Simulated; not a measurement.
Consider CsSnI3 in the cubic perovskite structure (space group Pm-3m, No. 221).

```yaml
crystal:
  lattice:
    - [6.03051, 0.00000, 0.00000]
    - [0.00000, 6.03051, 0.00000]
    - [0.00000, 0.00000, 6.03051]
  atoms:
    - { symbol: Cs, position: [0.00000, 0.00000, 0.00000] }
    - { symbol: Sn, position: [0.50000, 0.50000, 0.50000] }
    - { symbol: I, position: [0.50000, 0.00000, 0.50000] }
    - { symbol: I, position: [0.00000, 0.50000, 0.50000] }
    - { symbol: I, position: [0.50000, 0.50000, 0.00000] }
```

Cartesian axes are those of the cell as printed.

The values are results of LDA/PAW, no spin-orbit coupling, not measurements.

Before the change:

* **Volume per atom**: 43.86 Å³
* **Pressure**: 0.0 GPa
* **Band gap**: zero

Now apply this change: compressive biaxial strain of 0.50 % in the plane normal to [111], as in epitaxy on a mismatched substrate; the out-of-plane cell vector and the atoms relax.

**Question.** How does this affect the energy relative to the base, volume per atom, pressure and band gap?

**Answer.** The energy hardly moves; the volume per atom shrinks by 0.14 Å³ (43.86 Å³ → 43.72 Å³); the pressure (mean of the normal stresses, compression positive) rises slightly (0.00 GPa → 0.07 GPa), since the in-plane stress is not relaxed; the band gap stays zero.

With I present, leaving out spin-orbit coupling can change the band edges. No phonon test of stability was made. The final runs are not spin-polarised. Many cubic perovskites are stable only at high temperature; tilts and polar distortions were not tested. A zero or small gap of CsSnI3 can be the functional's error rather than a property of the material.
